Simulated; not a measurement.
# Response to strain in ZnSnAs2

Consider ZnSnAs2 in the chalcopyrite structure (space group I-42d, No. 122; a = 5.839 Å, c = 11.737 Å).

Strains are applied to the cell and any free atomic positions relax.

Level of theory: PBEsol, without spin-orbit coupling.

Computed cases, in order: isotropic strain −3.00 %; isotropic strain −2.25 %; isotropic strain −1.50 %; isotropic strain −0.75 %; the unstrained base.

Question: Between which two neighbouring cases does the band gap open or close?

Answer: Between isotropic strain −1.50 % (0.09 eV) and isotropic strain −0.75 % (zero). The whole series: isotropic strain −3.00 %: 0.30 eV; isotropic strain −2.25 %: 0.19 eV; isotropic strain −1.50 %: 0.09 eV; isotropic strain −0.75 %: zero; the unstrained base: zero.

The mesh was chosen for an insulator and is coarse for the gapless case. No phonon test of stability was made. All final runs are without spin polarisation. Real ZnSnAs2 is a semiconductor at its unstrained volume: PBEsol underestimates the gap, so the zero gap and the strain at which it opens belong to this level of theory.
